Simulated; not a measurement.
Model: C(111) 1x1 surface, 12 top atoms, 3 bilayers, bottom bilayer H-capped and fixed, every top atom capped by H; cell 7.5 x 8.7 Å; two neighbouring H replaced by NH2; about 5 Å thick over the host's atoms, 36 atoms held. Computed with PBE-D3(BJ) (plane waves to 420 eV, PAW). k mesh 2 x 1 x 1. The slab states were run without spin polarisation. A thicker slab, a larger cell or a denser mesh can move such energies by a tenth of an eV or more. Electronic energies at 0 K: ends relaxed, saddle points by climbing-image NEB or a search from the band's top, no zero-point energy. The saddle order is not shown. The ends were relaxed from one prepared geometry each.

Step: the surface fragment of SiH4 exchanges a second ligand with a neighbouring N-H group. It starts from the surface left by an earlier step (SiH4 exchanges a ligand with a surface N-H group and H2 forms), after H2 has left. Bonds to break: N(97)-H(98), Si(a0)-H(a3). Bonds to form or keep: N(97)-Si(a0), H(98)-H(a3).

Relaxed start, atoms near the reaction:

```
atom     x (Å)   y (Å)   z (Å)
------  ------  ------  ------
C(0)    -0.005  -0.013   6.702
C(1)     1.252   2.169   6.743
C(2)     1.256   0.716   6.223
C(3)    -0.004   2.905   6.232
C(4)     1.258   0.725   4.675
C(5)     0.002   2.900   4.679
H(14)   -0.018  -0.046   7.808
C(15)   -0.005   4.361   6.712
C(16)    1.255   6.535   6.705
C(17)    1.257   5.082   6.230
C(18)   -0.001  -1.457   6.210
H(29)   -0.024   4.382   7.814
H(30)    1.248   6.542   7.810
C(31)    2.520  -0.012   6.699
C(32)    3.781   2.170   6.717
C(33)    3.775   0.723   6.217
C(34)    2.517   2.904   6.255
C(36)    2.512   2.906   4.690
H(45)    2.542  -0.058   7.806
H(46)    3.819   2.171   7.820
C(47)    2.518   4.359   6.783
C(49)    3.777   5.082   6.230
C(50)    2.515  -1.456   6.210
H(61)    3.812   6.603   7.799
C(62)    5.032  -0.006   6.702
C(63)   -1.267   2.174   6.704
C(64)   -1.260   0.723   6.217
H(76)    5.032  -0.012   7.810
H(77)   -1.325   2.181   7.809
H(92)    5.053   4.346   7.810
N(94)    2.589   4.440   8.242
H(96)    3.088   5.273   8.532
N(97)    1.237   2.166   8.230
H(98)    1.851   1.426   8.573
H(99)    0.305   1.916   8.564
Si(a0)   1.853   3.760   9.660
H(a2)    0.372   3.845   9.927
H(a3)    2.433   2.542  10.336
H(a4)    2.372   4.854  10.586
```

Task: Predict the barrier and the reaction energy of this step.

Result: Barrier 1.34 eV forward and 1.68 eV back, reaction energy -0.33 eV.

Task: How long are the bonds that change, at the top of the path?

Result: 
```csv
pair,start (Å),top (Å),end (Å)
N(97)-H(98),1.02,1.34,3.64
N(97)-Si(a0),2.23,1.90,1.71
H(98)-H(a3),2.17,1.02,0.75
Si(a0)-H(a3),1.51,1.88,4.52
```
